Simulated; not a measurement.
Faces of fcc Ni, ferromagnetic, relaxed in 1x1 cells (a = 3.519 Å). A vicinal face is read as terraces and steps: γ(θ) = γ(terrace)·cos θ + (β/h)·sin θ, with θ the angle to the terrace, h the step's height and β the energy a length of step; on such narrow terraces β holds the steps' interaction too.

Method: PBE (plane waves to 420 eV, PAW).

```json
[
 {"face": "(100)", "γ (J/m²)": "2.26"},
 {"face": "(110)", "γ (J/m²)": "2.32"},
 {"face": "(111)", "γ (J/m²)": "1.95"},
 {"face": "(210)", "γ (J/m²)": "2.43"},
 {"face": "(211)", "γ (J/m²)": "2.26"},
 {"face": "(221)", "γ (J/m²)": "2.19"},
 {"face": "(331)", "γ (J/m²)": "2.25"}
]
```

**Question.** What step energy does (211) give on (111) terraces?

**Answer.** θ = 19.5°, h = a/√3 = 2.03 Å, so β = (2.26 − 1.95·cos θ)·h / sin θ = 160 meV/Å (1 J/m² = 62.4 meV/Å²).

**Question.** What step energy does (221) give on (111) terraces?

**Answer.** θ = 15.8°, h = a/√3 = 2.03 Å, so β = (2.19 − 1.95·cos θ)·h / sin θ = 146 meV/Å (1 J/m² = 62.4 meV/Å²).

**Question.** What step energy does (210) give on (100) terraces?

**Answer.** θ = 26.6°, h = a/2 = 1.76 Å, so β = (2.43 − 2.26·cos θ)·h / sin θ = 100 meV/Å (1 J/m² = 62.4 meV/Å²).
